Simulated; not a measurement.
Take In2Bi (space group P6_3/mmc, No. 194; a = 5.452 Å, c = 6.487 Å) as the base. Axes: x lies along a and z along c of the hexagonal cell.

Now apply this change: biaxial strain +2.12 %, plane normal [001], relaxed out of plane (Cartesian); in-plane vectors clamped, the third vector and the atoms free.

Levels (PAW): PBEsol (420 eV, no spin-orbit coupling); PBEsol+SOC (420 eV, spin-orbit coupling included).

The geometry is relaxed with PBEsol.

* **PBEsol pressure**: -1.3 GPa

With PBEsol+SOC at the same geometry, the pressure goes up by 0.6 GPa (-1.3 GPa → -0.7 GPa).

Single points use the geometry relaxed with PBEsol. Differences between runs with and without spin-orbit coupling are approximate. No phonon test of stability was made.
